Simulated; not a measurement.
Effect of x(C) = 0.5, 10 atoms, Cmmm on SrHfO3

The parent structure is SrHfO$_{3}$ in the cubic perovskite structure (space group Pm-3m, No. 221; a = 4.1058 Å).

The other end (x = 1) is SrHfC3 in the cubic perovskite structure (space group Pm-3m, No. 221; a hypothetical phase, not in the database extracts checked): 15.84 Å³/atom, gap zero; this end may not be an ambient phase.

It is then changed as follows: a fraction x = 0.5 of the O sites is given to C, ordered in a cell of 10 atoms (starting symmetry Cmmm) and fully relaxed.

Computed with PBEsol, PAW, 420 eV (spin-orbit coupling left out). Γ-centred 8×8×13 mesh, Fermi–Dirac width 0.05 eV, for the changed cell.

```json
[
 {"quantity": "volume per atom", "base": "13.84 Å³", "changed": "13.10 Å³", "shift": "-0.74 Å³"},
 {"quantity": "density", "base": "7.54 g/cm³", "changed": "7.81 g/cm³", "shift": "+0.27 g/cm³"},
 {"quantity": "shortest interatomic distance", "base": "2.053 Å", "changed": "1.498 Å", "shift": "-0.555 Å"},
 {"quantity": "band gap", "base": "3.72 eV", "changed": "zero", "shift": "–"},
 {"quantity": "mixing energy (to 0.01 eV only: unlike meshes or grids) (against an end that may be hypothetical)", "base": "–", "changed": "-0.13 eV/atom", "shift": "–"},
 {"quantity": "deviation of the volume from the linear (Vegard-type) interpolation", "base": "–", "changed": "-11.7 %", "shift": "–"}
]
```

Final structure:

```xyz
10
Lattice="4.3357 -4.3544 0.0000 4.3357 4.3544 0.0000 0.0000 0.0000 3.4701" Properties=species:S:1:pos:R:3 pbc="T T T"
Sr     6.2838     0.0000     1.7350
Sr     2.3877     0.0000     1.7350
Hf     4.3357    -2.2387     0.0000
Hf     4.3357     2.2387     0.0000
O      2.1679    -2.1772     0.0000
O      2.1679     2.1772     0.0000
C      4.3357    -3.6056     1.7350
C      4.3357     3.6056     1.7350
C      0.0000     0.0000     0.0000
O      4.3357     0.0000     0.0000
```

These are small ordered cells, not random alloys; other orderings at the same x differ. With Hf present, leaving out spin-orbit coupling can change the band edges. No phonon test of stability was made. All final runs are without spin polarisation. Many cubic perovskites are stable only at high temperature; tilts and polar distortions were not tested. SrHfC3 has a high density of states at the Fermi level and may be magnetic at this level. Under x(C) = 0.5, 10 atoms, Cmmm the cell changed shape so far that it is another structure.
